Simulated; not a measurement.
The parent structure is BAs in the zinc blende structure (space group F-43m, No. 216).

```yaml
crystal:
  lattice:
    - [0.00000, 2.40463, 2.40463]
    - [2.40463, 0.00000, 2.40463]
    - [2.40463, 2.40463, 0.00000]
  atoms:
    - { symbol: B, position: [0.00000, 0.00000, 0.00000] }
    - { symbol: As, position: [0.25000, 0.25000, 0.25000] }
```

Cartesian axes are those of the cell as printed.

Calculations: PBE, spin-orbit coupling left out.

Now apply this change: a pure shear with ε_xy = ε_yx = 0.0171, atoms relaxed at fixed cell.

Predict the stress tensor and what it implies for the stiffness.

Stress of the strained cell less that of the base (GPa, compression positive):
```
   0.19   -4.97    0.00
  -4.97    0.19    0.00
   0.00    0.00   -0.02
```

Then −Δσ/γ with γ = 2ε = 0.0342 gives secant stiffness values (nonlinear terms included at this strain): C66 ≈ 145 GPa.

As a check, the harmonic strain energy −½ V₀ Δσ:ε is 7.4 meV/atom; the computed energy rise is 7.4 meV/atom.

Whether these cells are dynamically stable was not tested.
